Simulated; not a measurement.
A computed series for CaVO3: response to strain

Take CaVO3 in the cubic perovskite structure (space group Pm-3m, No. 221; a = 3.7537 Å; a cell from a computed database, its experimental status unchecked) as the base. Axes: x, y, z lie along the cube axes.

Strains are applied to the cell and any free atomic positions relax; under biaxial strain the out-of-plane vector relaxes too; under stress the whole cell relaxes.

All numbers come from PBEsol (PAW; 420 eV plane waves; no SOC).

Notes on the quantities. energy relative to the base: free energy F.

| case | energy relative to the base | volume per atom |
|---|---|---|
| base | 0 meV/atom | 10.58 Å³ |
| biaxial strain −0.81 %, plane normal [001], relaxed out of plane | (withheld) | 10.46 Å³ |
| biaxial strain −0.28 %, plane normal [001], relaxed out of plane | +0.2 meV/atom | (withheld) |
| uniaxial stress, 2 GPa compression along x | (withheld) | (withheld) |
| uniaxial stress, 8 GPa compression along x | +5.5 meV/atom | 10.46 Å³ |

Problem. Complete the table.

Solution. 
- biaxial strain −0.81 %, plane normal [001], relaxed out of plane, energy relative to the base: +1.9 meV/atom
- biaxial strain −0.28 %, plane normal [001], relaxed out of plane, volume per atom: 10.54 Å³
- uniaxial stress, 2 GPa compression along x, energy relative to the base: +0.4 meV/atom
- uniaxial stress, 2 GPa compression along x, volume per atom: 10.55 Å³

Without a gap, meshes like the base's 12×12×12 leave anisotropic stresses uncertain by several tenths of a GPa, and small strain energies with them. Beyond what the load breaks, stability against distortions was not tested. Seeded moments were not kept for the base. No Hubbard U is applied, and correlation can decide whether such a compound is a metal. All final runs are without spin polarisation. An odd electron count without spin: CaVO3. Many cubic perovskites are stable only at high temperature; tilts and polar distortions were not tested.
